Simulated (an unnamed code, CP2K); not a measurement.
A CP2K input for a self-consistent single point of LaB6 (P1, 7 atoms in the cell) (DFT PBE, GPW, DZVP-MOLOPT-SR-GTH basis, GTH-PBE potentials (GTH_POTENTIALS)):

```
&GLOBAL
  PROJECT lab6
  RUN_TYPE ENERGY_FORCE
  PRINT_LEVEL MEDIUM
&END GLOBAL
&FORCE_EVAL
  METHOD Quickstep
  STRESS_TENSOR ANALYTICAL
  &DFT
    BASIS_SET_FILE_NAME BASIS_MOLOPT
    BASIS_SET_FILE_NAME BASIS_MOLOPT_UCL
    POTENTIAL_FILE_NAME GTH_POTENTIALS
    &QS
      METHOD GPW
      EPS_DEFAULT 1E-10
    &END QS
    &MGRID
      CUTOFF 500
      REL_CUTOFF 50
      NGRIDS 5
    &END MGRID
    &SCF
      SCF_GUESS ATOMIC
      EPS_SCF 1E-6
      MAX_SCF 100
      ADDED_MOS 6
      &DIAGONALIZATION
        ALGORITHM STANDARD
      &END DIAGONALIZATION
      &MIXING
        METHOD BROYDEN_MIXING
        ALPHA 0.3
        NBUFFER 12
        BETA 1
      &END MIXING
      &SMEAR ON
        METHOD FERMI_DIRAC
        ELECTRONIC_TEMPERATURE [K] 580.23
      &END SMEAR
    &END SCF
    &KPOINTS
      SCHEME MACDONALD 6 6 6 0.08333333333 0.08333333333 0.08333333333
    &END KPOINTS
    &XC
      &XC_FUNCTIONAL PBE
      &END XC_FUNCTIONAL
    &END XC
    &PRINT
      &MO
        EIGENVALUES T
        OCCUPATION_NUMBERS T
        NDIGITS 8
        FILENAME mo
        &EACH
          QS_SCF 0
        &END EACH
        ADD_LAST NUMERIC
      &END MO
      &MULLIKEN ON
      &END MULLIKEN
    &END PRINT
  &END DFT
  &SUBSYS
    &CELL
      ABC 4.15261000 4.15261000 4.15261000
      ALPHA_BETA_GAMMA 90.00000000 90.00000000 90.00000000
      PERIODIC XYZ
    &END CELL
    &COORD
      SCALED
      La      -0.00193500    -0.00209700     0.00376100
      B        0.79994500     0.50165500     0.50041200
      B        0.19944500     0.50018500     0.49502100
      B        0.49983400     0.79579900     0.50063100
      B        0.50504800     0.19857700     0.50000500
      B        0.49532300     0.50293600     0.80185500
      B        0.50234100     0.50294500     0.19831500
    &END COORD
    &KIND La
      BASIS_SET DZVP-MOLOPT-SR-GTH-q11
      POTENTIAL GTH-PBE-q11
    &END KIND
    &KIND B
      BASIS_SET DZVP-MOLOPT-SR-GTH-q3
      POTENTIAL GTH-PBE-q3
    &END KIND
  &END SUBSYS
  &PRINT
    &FORCES ON
    &END FORCES
    &STRESS_TENSOR ON
    &END STRESS_TENSOR
  &END PRINT
&END FORCE_EVAL
```

Q: Write the same calculation as an input for the unnamed code.

A: This is the input that was run; spellings and numerical settings could be chosen otherwise.

Unnamed-code input:
```yaml
crystal:
  lattice:
    - [4.15261000, 0.00000000, 0.00000000]
    - [0.00000000, 4.15261000, 0.00000000]
    - [0.00000000, 0.00000000, 4.15261000]
  atoms:
    - { symbol: La, position: [-0.00193500, -0.00209700, 0.00376100] }
    - { symbol: B, position: [0.79994500, 0.50165500, 0.50041200] }
    - { symbol: B, position: [0.19944500, 0.50018500, 0.49502100] }
    - { symbol: B, position: [0.49983400, 0.79579900, 0.50063100] }
    - { symbol: B, position: [0.50504800, 0.19857700, 0.50000500] }
    - { symbol: B, position: [0.49532300, 0.50293600, 0.80185500] }
    - { symbol: B, position: [0.50234100, 0.50294500, 0.19831500] }
kpoints:
  mp_grid: { grid: [6, 6, 6] }
hamiltonian:
  xc: pbe
  pseudopotentials: { kind: paw }
scf:
  occupations: { method: fermi_dirac, width: 0.0037 Ry }
output:
  forces: true
  eigenvalues: true
  stress: true
```

Basis settings and potentials, where a program has them, do not carry over. This input uses DFT, PBE, plane waves, default PAW files. The width in Ry is rounded to four decimals.

The starting cell comes from a database of computed structures (which also holds hypothetical and non-ambient phases and stackings), without a prior relaxation at this level. Its atoms were displaced at random from the sites of space group no. 221.
